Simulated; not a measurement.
A self-consistent single point of Mg6CuBi (Amm2, 8 atoms in the cell) with the unnamed code.

Method of the run: LDA (PW92), PAW files made with PBE (plane waves; the unnamed code).

```xyz
8
Lattice="4.9849 0.0000 0.0000 0.0000 3.2458 5.4575 0.0000 -3.2458 5.4575" Properties=species:S:1:pos:R:3 pbc="T T T"
Mg     2.4924     1.6122     6.3788
Mg     2.4924    -1.6122     6.3788
Mg     0.0000     1.7584     4.5314
Mg     0.0000    -1.7584     4.5314
Mg     0.0000     0.0000     7.3256
Mg     0.0000     0.0000     1.7414
Cu     2.4924     0.0000     9.1253
Bi     2.4924     0.0000     3.6469
```

Reference input (self-consistent single point, DFT, PBEsol, plane waves, PAW files made with PBE): kpoints.mp_grid.grid = 4 3 3; hamiltonian.xc = pbesol; hamiltonian.pseudopotentials = {kind: paw} (the program's default PAW files); scf.occupations.method = gaussian; scf.occupations.width = 0.136 eV. This run's input differs from it in these lines:

Unnamed-code input:
```diff
@@ -17,3 +17,3 @@
 hamiltonian:
-  xc: pbesol
+  xc: lda
   pseudopotentials: { paw: { folder: ./paw }, kind: paw }
```

Output, abridged:

```
SCF iter   1: F=—  HF=-30066.208192 eV  |F-HF|=—  |Δ(HF+E_count)|=         —  Δρ=5.35e-1  dr2=4.72e2  ethr=3.10e-3  ⟨swp⟩=9.8  Hψ=3004  notcnv=0
all-band conjugate gradients solve this SCF's bands
preconditioner: auto → Kerker (q_TF=auto, 2.456 Å⁻¹)
SCF iter   2: F=—  HF=-30056.476168 eV  |F-HF|=—  |Δ(HF+E_count)|=    9.73e0  Δρ=2.41e-1  dr2=9.84e1  ethr=3.10e-3  ⟨swp⟩=2.9  Hψ=1404  notcnv=0  defer=22
   [... lines left out ...]
SCF iter  10: F=—  HF=-30053.058163 eV  |F-HF|=—  |Δ(HF+E_count)|=   1.63e-4  Δρ=3.45e-4  dr2=1.90e-4  ethr=1.38e-6  ⟨swp⟩=2.0  Hψ=680  notcnv=0  defer=36
SCF iter  11: F=—  HF=-30053.058135 eV  |F-HF|=—  |Δ(HF+E_count)|=   2.83e-5  Δρ=3.76e-5  dr2=2.30e-6  ethr=2.02e-7  ⟨swp⟩=2.0  Hψ=748  notcnv=0  defer=36
SCF iter  12: F=—  HF=-30053.058109 eV  |F-HF|=—  |Δ(HF+E_count)|=   2.56e-5  Δρ=6.11e-6  dr2=1.55e-7  ethr=2.44e-9  ⟨swp⟩=2.0  Hψ=1220  notcnv=0  defer=36
SCF iter  13: F=-30053.058109 eV  HF=-30053.058109 eV  |F-HF|=7.66e-9  |Δ(HF+E_count)|=   4.09e-8  Δρ=1.66e-6  dr2=9.58e-9  ethr=1.06e-10  ⟨swp⟩=11.6  Hψ=2821  notcnv=0
SCF 1 converged in 13 iterations: F = -30053.058109 eV  dr2 = 9.58e-9
Free energy (F): -30053.058109 eV
Internal energy: -30053.037372 eV  (E = F + TS)
E sigma→0 (E₀):  -30053.047741 eV
Entropy (-TS):   -0.020737 eV (-2.592 meV/atom)
Fermi energy:    7.351098 eV
--- Forces (eV/Å), atoms counted from 1 ---
  atom   1  Mg     0.00000000     0.00484738     0.03138337
  atom   2  Mg     0.00000000    -0.00484738     0.03138337
  atom   3  Mg     0.00000000    -0.06787326    -0.14084389
  atom   4  Mg     0.00000000     0.06787326    -0.14084389
  atom   5  Mg     0.00000000     0.00000000     0.07429773
  atom   6  Mg     0.00000000     0.00000000     0.18808279
  atom   7  Cu     0.00000000     0.00000000    -0.00950733
  atom   8  Bi     0.00000000     0.00000000    -0.03395048
--- Stress (GPa, compression-positive) ---
       -4.815526       0.000000       0.000000
        0.000000      -1.660950       0.000000
        0.000000       0.000000      -2.808167
  P = ⅓ Tr σ = -3.0949 GPa (-30.949 kbar)
  The stress holds the Pulay correction. Without it, at fixed plane waves, as pw.x and ABINIT print it: P = -3.1088 GPa
```

The run converged in 13 iterations. Against the reference run the pressure goes from -1.43 to -3.09 GPa and the largest force goes from 0.203 to 0.188 eV/Å.

The starting cell comes from a database of computed structures (which also holds hypothetical and non-ambient phases and stackings), without a prior relaxation at this level. Spin polarisation is off. With a pressure of about -3 GPa the cell is away from its equilibrium volume at this level. The unnamed code's pressure includes its estimate of the finite-basis (Pulay) stress.
